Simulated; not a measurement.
The reference is KNbO$_{3}$ in the cubic perovskite structure (space group Pm-3m, No. 221; a = 3.996 Å).

Method: Kohn–Sham DFT with the r2SCAN functional, run with PAW and 500 eV plane waves, scalar-relativistic without spin-orbit coupling.

For the base:

```
Item                  Result
-------------------  -------
Lattice parameter a  3.996 Å
Band gap             1.95 eV
```

One thing is altered: cell and atoms relaxed at a pressure of 7 GPa.

**Question.** What happens to the lattice parameter a?

**Answer.** The lattice parameter a shrinks by 0.044 Å to 3.952 Å.

**Question.** How does this affect the band gap?

**Answer.** The band gap goes up by 0.08 eV, from 1.95 eV to 2.03 eV.

Load acts through the strain it causes; cell and atoms are relaxed under it. No phonon test of stability was made. No other phases were tried under pressure. Many cubic perovskites are stable only at high temperature; tilts and polar distortions were not tested. This is not the structure that KNbO3 has at room temperature and ambient pressure.
